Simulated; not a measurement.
The reference is ZnS in the zinc blende structure (space group F-43m, No. 216).

```xyz
2
Lattice="0.0000 2.7217 2.7217 2.7217 0.0000 2.7217 2.7217 2.7217 0.0000" Properties=species:S:1:pos:R:3 pbc="T T T"
Zn     0.0000     0.0000     0.0000
S      1.3609     1.3609     1.3609
```

Cartesian axes are those of the cell as printed.

Method: plane-wave PAW DFT at the PBE level (unnamed code 420 eV), scalar-relativistic without spin-orbit coupling.

Base values:

```
Property                            Result
---------------------  -------------------
Valence-band top at Γ  0.00, 0.00, 0.00 eV
```

The change: biaxial strain +2.50 %, plane normal [111], relaxed out of plane (Cartesian); in-plane vectors clamped, the third vector and the atoms free.

Question: Estimate the effect on the out-of-plane strain.

Answer: The out-of-plane strain amounts to -1.42 %.

Question: What does the calculation give for the valence-band top at Γ after the change?

Answer: The valence-band top at Γ (three highest levels, from the VBM) becomes 0.00, -0.16, -0.16 eV (base: 0.00, 0.00, 0.00 eV).

The levels and masses belong to the bands next to the band gap. No phonon test of stability was made.
